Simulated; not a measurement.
```xyz
48
Lattice="21.0000 0.0000 0.0000 0.0000 20.5000 0.0000 0.0000 0.0000 5.2928" Properties=species:S:1:pos:R:3 pbc="T T T"
Ga     5.8901     9.5160     0.1176
N      5.6480     9.3240     1.9412
Ga     5.8901    10.9840     2.7640
N      5.6480    11.1760     4.5876
Ga     7.5594     6.6247     0.1176
N      7.2720     6.5110     1.9412
Ga     7.1524     8.3173     2.6116
N      7.2192     8.3558     4.5953
Ga     7.1524    12.1827    -0.0348
N      7.2192    12.1442     1.9489
Ga     7.5594    13.8753     2.7640
N      7.2720    13.9890     4.5876
Ga     8.8307     5.8907     2.7640
N      8.8760     5.5850     4.5876
Ga     8.9121     9.3332    -0.0336
N      8.8657     9.3064     1.9623
Ga     8.9121    11.1668     2.6128
N      8.8657    11.1936     4.6087
Ga     8.8307    14.6093     0.1176
N      8.8760    14.9150     1.9412
Ga    10.5000     6.3846    -0.0348
N     10.5000     6.4617     1.9489
Ga    10.5000     8.4164     2.6128
N     10.5000     8.3629     4.6087
Ga    10.5000    12.0836    -0.0336
N     10.5000    12.1371     1.9623
Ga    10.5000    14.1154     2.6116
N     10.5000    14.0383     4.5953
Ga    12.1693     5.8907     2.7640
N     12.1240     5.5850     4.5876
Ga    12.0879     9.3332    -0.0336
N     12.1343     9.3064     1.9623
Ga    12.0879    11.1668     2.6128
N     12.1343    11.1936     4.6087
Ga    12.1693    14.6093     0.1176
N     12.1240    14.9150     1.9412
Ga    13.4406     6.6247     0.1176
N     13.7280     6.5110     1.9412
Ga    13.8476     8.3173     2.6116
N     13.7808     8.3558     4.5953
Ga    13.8476    12.1827    -0.0348
N     13.7808    12.1442     1.9489
Ga    13.4406    13.8753     2.7640
N     13.7280    13.9890     4.5876
Ga    15.1099     9.5160     0.1176
N     15.3520     9.3240     1.9412
Ga    15.1099    10.9840     2.7640
N     15.3520    11.1760     4.5876
```

Calculation: PBE (plane waves to 420 eV, PAW). Mesh 1×1×6. No spin polarisation, so a magnetic state wasn't tested. One-dimensional cell, images about 11 Å apart. An idealised model, cut from the bulk lattice. It keeps the symmetry and period of its start, so it need not be a minimum against all distortions.

**Question.** Tabulate the two highest filled and two lowest empty levels along the axis, from the valence top.

**Answer.** 
```tsv
k (2π/c)	v2 (eV)	v1 (eV)	c1 (eV)	c2 (eV)
0.000	0.00	0.00	1.69	2.68
0.042	0.00	0.00	1.74	2.69
0.083	-0.01	-0.01	1.86	2.74
0.125	-0.01	-0.01	2.03	2.82
0.167	-0.03	-0.03	2.23	2.92
0.208	-0.04	-0.04	2.44	3.04
0.250	-0.06	-0.06	2.64	3.16
0.292	-0.08	-0.08	2.83	3.27
0.333	-0.10	-0.10	3.00	3.32
0.375	-0.12	-0.12	3.14	3.35
0.417	-0.14	-0.14	3.25	3.36
0.458	-0.16	-0.16	3.31	3.36
0.500	-0.18	-0.18	3.35	3.35
```
